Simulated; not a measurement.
Unnamed-code run on SbAs (R3m, 2 atoms in the cell): self-consistent single point.

Method of the run: PBEsol with spin-orbit coupling, PAW files made with PBE (plane waves; the unnamed code).

```
SbAs
1.0
    2.03272     1.17359     3.71659
   -2.03272     1.17359     3.71659
    0.00000    -2.34718     3.71659
Sb As
1 1
Direct
  0.22910   0.22910   0.22910
  0.77090   0.77090   0.77090
```

Reference input (self-consistent single point, DFT, PBEsol, plane waves, PAW files made with PBE): kpoints.mp_grid.grid = 7 7 7; hamiltonian.xc = pbesol; hamiltonian.pseudopotentials = {kind: paw} (the program's default PAW files); scf.occupations.method = fermi_dirac; scf.occupations.width = 0.1 eV. This run's input differs from it in these lines:

Unnamed-code input:
```diff
@@ -15,3 +15,6 @@
     paw: { folder: ./paw }
-    kind: paw
+    kind: paw_fr
+magnetization:
+  noncollinear: true
+  spin_orbit: true
 scf:
```

Log, with long lists cut:

```
SCF iter   1: F=—  HF=-11223.708137 eV  |F-HF|=—  |Δ(HF+E_count)|=         —  Δρ=1.90e-2  dr2=1.44e-1  dr2_m=0.00e0 (ungated)  ethr=3.10e-3  |M|=0.00e0 ∫|m|=0.00e0 μB  |m|>n=0.0e0 m-floor=0.0e0 τ_xc=0.0e0  β_m=0.30  ⟨swp⟩=8.8  Hψ=8571  notcnv=0  defer=1
all-band conjugate gradients solve this SCF's bands
preconditioner: auto → Kerker (q_TF=auto, 2.480 Å⁻¹)
spin=Noncollinear: Kerker preconditioning applied to the charge; magnetization (m_x, m_y, m_z) channels mix plain (no charge-response kernel on spin).
   [... lines left out ...]
SCF iter   7: F=—  HF=-11223.683608 eV  |F-HF|=—  |Δ(HF+E_count)|=   9.60e-7  Δρ=5.94e-5  dr2=2.05e-6  dr2_m=0.00e0 (ungated)  ethr=7.02e-8  |M|=0.00e0 ∫|m|=0.00e0 μB  |m|>n=0.0e0 m-floor=0.0e0 τ_xc=0.0e0  β_m=0.88  ⟨swp⟩=2.0  Hψ=2955  notcnv=0  defer=5
SCF iter   8: F=-11223.683609 eV  HF=-11223.683609 eV  |F-HF|=2.96e-10  |Δ(HF+E_count)|=   7.67e-7  Δρ=1.31e-5  dr2=7.49e-8  dr2_m=0.00e0 (ungated)  ethr=3.33e-10  |M|=0.00e0 ∫|m|=0.00e0 μB  |m|>n=0.0e0 m-floor=0.0e0 τ_xc=0.0e0  ⟨swp⟩=6.1  Hψ=7673  notcnv=0
SCF 1 converged in 8 iterations: F = -11223.683609 eV  dr2 = 7.49e-8
Magnetization: |M| = 0.0000 μB,  M = (+0.0000, +0.0000, +0.0000) μB
Absolute magnetization: 0.0000 μB (∫|m|)
  site 0: m = (+0.0000, +0.0000, +0.0000) μB, |m| = 0.0000 μB  (R = 1.13 Å)
  site 1: m = (+0.0000, +0.0000, +0.0000) μB, |m| = 0.0000 μB  (R = 1.13 Å)
Free energy (F): -11223.683609 eV
Internal energy: -11223.675654 eV  (E = F + TS)
E sigma→0 (E₀):  -11223.679631 eV
Entropy (-TS):   -0.007955 eV (-3.977 meV/atom)
Fermi energy:    9.647611 eV
--- Forces (eV/Å), atoms counted from 1 ---
  atom   1  Sb     0.00000000     0.00000000     0.09866143
  atom   2  As     0.00000000    -0.00000000    -0.09866135
--- Stress (GPa, compression-positive) ---
       -1.458136      -0.000000       0.000000
       -0.000000      -1.458136      -0.000000
       -0.000000      -0.000000      -2.357294
  P = ⅓ Tr σ = -1.7579 GPa (-17.579 kbar)
  The stress holds the Pulay correction. Without it, at fixed plane waves, as pw.x and ABINIT print it: P = -1.7864 GPa
```

The run converged in 8 iterations. Against the reference run the pressure moves little (-1.81 to -1.76 GPa) and the largest force hardly changes (0.097 to 0.099 eV/Å).

The starting cell comes from a database of computed structures (which also holds hypothetical and non-ambient phases and stackings), without a prior relaxation at this level. The unnamed code's pressure includes its estimate of the finite-basis (Pulay) stress. The run gives no clean gap (levels at the Fermi energy touch, overlap or are partly filled at this smearing), which alone does not show that the compound is a metal.
